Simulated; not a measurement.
Start from SnSe in the rock salt structure (space group Fm-3m, No. 225).

```yaml
crystal:
  lattice:
    - [0.00000, 3.00959, 3.00959]
    - [3.00959, 0.00000, 3.00959]
    - [3.00959, 3.00959, 0.00000]
  atoms:
    - { symbol: Sn, position: [0.00000, 0.00000, 0.00000] }
    - { symbol: Se, position: [0.50000, 0.50000, 0.50000] }
```

Cartesian axes are those of the cell as printed.

Computed with r2SCAN, spin-orbit coupling left out, earlier PAW set.

Base values:

```
Quantity                         Result
-----------------------------  --------
Pressure                       0.00 GPa
Shortest interatomic distance   3.010 Å
```

The change: uniaxial strain ε_yy = −1.33 %, all other strain components held at zero; the atoms relax in the strained cell.

### Question
Predict the new pressure.

### Answer
The pressure (mean of the normal stresses, compression positive) goes from zero to 0.76 GPa.

### Question
What happens to the energy relative to the base?

### Answer
The energy goes up by 2.2 meV/atom.

Whether these cells are dynamically stable was not tested.
